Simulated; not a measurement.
Cubic perovskite TlCdF3, treated with r²SCAN (plane waves, PAW).

Numerical settings: plane-wave cutoff 560 eV, 8×8×8 k mesh, Fermi–Dirac smearing 0.01 eV, scalar-relativistic PAW data made under PBE.

A third-order Birch–Murnaghan fit to the energies gives V0 = 17.138 Å³/atom, B0 = 69.7 GPa, B′ = 4.9.

```
V (Å³/atom)  P (GPa)
-----------  -------
16.110             ?
16.453          3.14
16.796             ?
17.138          0.00
17.481         -1.32
17.824         -2.49
18.167         -3.52
```

### Question
Estimate the withheld pressures from this fit; the answers are the runs' own values.

### Answer

- 16.110, P (GPa): 5.01
- 16.796, P (GPa): 1.48

The formula P = (3/2) B0 (x^(7/3) − x^(5/3)) [1 + (3/4)(B′ − 4)(x^(2/3) − 1)] with x = V0/V meets the computed pressures within 0.01 GPa when these rounded values are put in.

Spin–orbit coupling is not included; it can shift volumes and moduli of such heavy elements.

Static lattice: no zero-point or thermal effects.

The result took around 2.9 core-minutes (rough).

The program is an electronic-structure code.
